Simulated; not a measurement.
Base system: ZrS$_{2}$ in the CdI2 type structure (space group P-3m1, No. 164; a = 3.6348 Å, c = 5.7197 Å; layered, stacked along the Cartesian z axis). Axes: x lies along a and z along c of the hexagonal cell.

Calculations: PBE-D3(BJ) (PAW, no spin-orbit coupling).

Now apply this change: uniaxial strain ε_yy = −2.11 %, all other strain components held at zero, atoms relaxed at fixed cell.

**Question.** Predict the stress tensor and what it implies for the stiffness.

**Answer.** Stress of the strained cell less that of the base (GPa, compression positive):
```
   0.62    0.00    0.00
   0.00    3.04    0.11
   0.00    0.11    0.21
```

Then −Δσ_ii/ε with ε = -0.0211 gives secant stiffness values (nonlinear terms included at this strain): C22 ≈ 144 GPa and C12 ≈ 29 GPa.

As a check, the harmonic strain energy −½ V₀ Δσ:ε is 4.4 meV/atom; the computed energy rise is 4.3 meV/atom.

No phonon test of stability was made.
